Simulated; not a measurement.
**ZrO2, response to strain**

The reference is ZrO₂ (space group P4_2/nmc, No. 137; a = 3.621 Å, c = 5.283 Å). Axes: x, y, z lie along a, b, c of the conventional cell.

Strains are applied to the cell and any free atomic positions relax; under stress the whole cell relaxes.

Level of theory: DFT with PBE, PAW potentials and a 420 eV plane-wave cutoff, scalar-relativistic without spin-orbit coupling.

Notes on the quantities. energy relative to the base: free energy F.

| change | energy relative to the base | band gap | smallest direct gap |
|---|---|---|---|
| base | 0 meV/atom | 4.04 eV | 4.13 eV |
| isotropic strain −1.88 % | +21 meV/atom | 4.12 eV | 4.22 eV |
| isotropic strain −1.14 % | +7.6 meV/atom | 4.11 eV | 4.19 eV |
| isotropic strain −0.57 % | +1.9 meV/atom | 4.09 eV | 4.16 eV |
| uniaxial strain ε_yy = +4.63 % | (withheld) | (withheld) | (withheld) |
| uniaxial stress, 5 GPa compression along z | +3.3 meV/atom | 3.87 eV | 3.98 eV |
| uniaxial stress, 1 GPa tension along x | +0.2 meV/atom | 4.02 eV | 4.11 eV |

Q: Complete the table.

A: 
- uniaxial strain ε_yy = +4.63 %, energy relative to the base: +23 meV/atom
- uniaxial strain ε_yy = +4.63 %, band gap: 3.67 eV
- uniaxial strain ε_yy = +4.63 %, smallest direct gap: 3.82 eV

Beyond what the load breaks, stability against distortions was not tested. This is not the structure that ZrO2 has at room temperature and ambient pressure.
